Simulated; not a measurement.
Input:

Host crystal: rock-salt TiN, a metal or without a clear band gap (PBE).

End structure of Al on the 1x1 (111) surface of rock-salt TiN (cut with top plane Ti), one in a 2x1 cell, started at the site 'over N at depth 1.1 Å':

```yaml
crystal:
  lattice:
    - [6.00603, 0.00000, 0.00000]
    - [-1.50151, 2.60069, 0.00000]
    - [0.00000, 0.00000, 26.50000]
  atoms:
    - { symbol: Ti, position: [0.16667, 0.66667, 0.36455] }
    - { symbol: Ti, position: [0.66667, 0.66667, 0.36455] }
    - { symbol: N, position: [0.00000, 0.00000, 0.40645] }
    - { symbol: N, position: [0.50000, 0.00000, 0.40645] }
    - { symbol: Ti, position: [0.33333, 0.33333, 0.45252] }
    - { symbol: Ti, position: [0.83333, 0.33333, 0.45252] }
    - { symbol: N, position: [0.16695, 0.66695, 0.50002] }
    - { symbol: N, position: [0.66721, 0.66721, 0.50011] }
    - { symbol: Ti, position: [0.00057, 0.00057, 0.54754] }
    - { symbol: Ti, position: [0.50183, 0.00183, 0.54737] }
    - { symbol: N, position: [0.33709, 0.33709, 0.59212] }
    - { symbol: N, position: [0.83049, 0.33049, 0.59425] }
    - { symbol: Ti, position: [0.16779, 0.66779, 0.63485] }
    - { symbol: Ti, position: [0.66513, 0.66513, 0.63698] }
    - { symbol: Al, position: [0.15142, 0.15142, 0.71837] }
```

Slab: 15 atoms, 7.2 Å thick at the start under the adsorbate (thin: gaps and levels are the slab's own); k 5x10x1, smearing 0.1 eV, dipole-corrected; 6 atoms held, the rest relaxed; symmetry of the start imposed; no spin, no spin-orbit, no U, no dispersion correction. At the end it is bonded to 2 Ti. In PBE it is, or lies within 0.03 eV of, the lowest of the starts that converged.

A negative adsorption energy means that the adsorbate is more stable on the surface than in its reference.

Task: Give the work function of the top face at the level PBE run with an electronic-structure code.

Result: 4.22 eV

Task: Give the change of the work function at the level PBE.

Result: -0.42 eV

Task: Estimate the adsorption energy against an atom of fcc Al that PBE returns for this input.

Result: -0.58 eV
